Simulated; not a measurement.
Consider the following.

End structure of the (0001) surface of hcp Co, ferromagnetic in its 1x1 cell:

```yaml
crystal:
  lattice:
    - [2.49292, 0.00000, 0.00000]
    - [-1.24646, 2.15893, 0.00000]
    - [0.00000, 0.00000, 25.50000]
  atoms:
    - { symbol: Co, position: [0.66667, 0.33333, 0.38286] }
    - { symbol: Co, position: [0.33333, 0.66667, 0.45946] }
    - { symbol: Co, position: [0.66667, 0.33333, 0.54054] }
    - { symbol: Co, position: [0.33333, 0.66667, 0.61714] }
```

Set-up: 4 atoms, 6.0 Å thick at the start (thin: gaps and levels are the slab's own); mesh 14x14x1; 0.1 eV smearing; dipole correction on; all atoms relaxed; held to the start's symmetry, so lower structures may exist; spin-polarised, no spin-orbit, no U.

Question: What is the computed work function of the top face (unnamed code with PBE)?

Answer: 4.97 eV
